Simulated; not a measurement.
**Contacts of Pt**

Plane-wave PAW runs of the program at PBE, 420 eV, without spin–orbit coupling and spin-polarised for magnetic metals alone: periodic stacks cut from bulk faces, the metal strained to the host, one local minimum each, barriers from the potential line-up. PBE gaps are too small, so electron and hole barriers sum to less than measured.

```tsv
metal face	host face	atoms; faces of host | metal; metal's strain (%)	hole barrier (eV)	electron barrier (eV)
(1) Pt (001)	AlAs-zb (001)	23; As/As | Pt/Pt; +2.0	[?]	[?]
(2) Pt (001)	GaP-zb (001)	23; P/P | Pt/Pt; -1.9	0.89	0.68
(3) Pt (001)	TiO2-ana (001)	34; Ti/Ti | Pt/Pt; -4.3	[?]	[?]
(4) Pt (001)	ZnS-zb (001)	23; S/S | Pt/Pt; -3.0	1.28	0.73
(5) Pt (111)	AlN-wz (110)	52; AlN/AlN | Pt/Pt; -3.4 and +3.2 along the two in-plane axes	1.39	2.64
```

Question: Fill in the missing entries.

Answer: 
- (1) Pt (001), hole barrier (eV): 1.12
- (1) Pt (001), electron barrier (eV): 0.38
- (3) Pt (001), hole barrier (eV): 2.07
- (3) Pt (001), electron barrier (eV): 0.06
